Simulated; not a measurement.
AlAs (F-43m), r2SCAN with spin-orbit coupling, rigid bands. Band gap 1.72 eV, N_c = 1.75e19 cm⁻³ and N_v = 2.39e19 cm⁻³ at 300 K, conductivity masses of 0.331 mₑ (electrons) and 0.593 mₑ (holes). Take k_BT = 0.02585 eV.

Question: What built-in voltage has an abrupt junction with N_A = 1e16 and N_D = 1e17 cm⁻³, all dopants ionised?

Answer: V_bi = E_g/e − (k_BT/e) ln(N_c N_v/(N_A N_D)) = 1.72 − 0.02585 × 12.94 = 1.39 V, for the computed gap.

Question: A film of it is 2 nm thick. Estimate the confinement energies in an infinite well.

Answer: ħ²π²/(2m t²) = 0.376 eV·nm²/(m/mₑ × t²) gives 284 meV for electrons and 159 meV for holes, so the gap would widen to about 2.16 eV. Finite barriers and nonparabolic bands lower this, and with several valleys or bands the heaviest mass along the normal sets the lowest level, not this average.

Question: Find the intrinsic carrier density and the intrinsic Fermi level.

Answer: n_i = √(N_c N_v) exp(−E_g/2k_BT) = 2.05e19 × exp(−33.27) = 7.3e4 cm⁻³. The level lies (k_BT/2) ln(N_v/N_c) = 4 meV from mid-gap (positive towards the conduction band). Each 0.1 eV added to the gap lowers n_i by a factor of 6.9.

Rigid bands with the computed gap; masses take one relaxation time for all states.
